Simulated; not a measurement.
Base system: a 24-atom supercell of C in the graphite type structure (space group P6_3/mmc, No. 194; layered, stacked along the Cartesian z axis) at its relaxed geometry.

```
C
1.0
    3.68742    -2.12893    -6.56348
   -3.68742     6.38680     0.00000
    3.68742    -2.12893     6.56348
C
24
Direct
  0.87500   0.00000   0.12500
  0.87500   0.33333   0.12500
  0.87500   0.66667   0.12500
  0.37500   0.00000   0.62500
  0.37500   0.33333   0.62500
  0.37500   0.66667   0.62500
  0.62500   0.00000   0.37500
  0.62500   0.33333   0.37500
  0.62500   0.66667   0.37500
  0.12500   0.00000   0.87500
  0.12500   0.33333   0.87500
  0.12500   0.66667   0.87500
  0.04167   0.33333   0.29167
  0.04167   0.66667   0.29167
  0.04167   0.00000   0.29167
  0.54167   0.33333   0.79167
  0.54167   0.66667   0.79167
  0.54167   0.00000   0.79167
  0.95833   0.33333   0.70833
  0.95833   0.66667   0.70833
  0.95833   0.00000   0.70833
  0.45833   0.33333   0.20833
  0.45833   0.66667   0.20833
  0.45833   0.00000   0.20833
```

All numbers come from Kohn–Sham DFT with the PBEsol-D3(BJ) functional, run with PAW and 420 eV plane waves, spin-orbit coupling left out.

Base values:

```
Property    Value
--------  -------
Pressure  0.0 GPa
```

Now apply this change: a neutral H interstitial (started 1.68 Å from the nearest host atom), atoms relaxed at fixed cell, starting from a slightly rattled geometry.

### Question
Estimate the effect on the final site of the added atom.

### Answer
The final site of the added atom amounts to 1 C at 1.14 Å.

### Question
What does the calculation give for the pressure after the change?

### Answer
The pressure goes from zero to 2.1 GPa.

In so small a cell the defect repeats every few ångströms: this is an ordered compound, not a dilute defect. A case with no gap was solved on a k-mesh chosen for an insulator, which is coarse for it. All final runs are without spin polarisation. The defect cell is not spin-polarised.
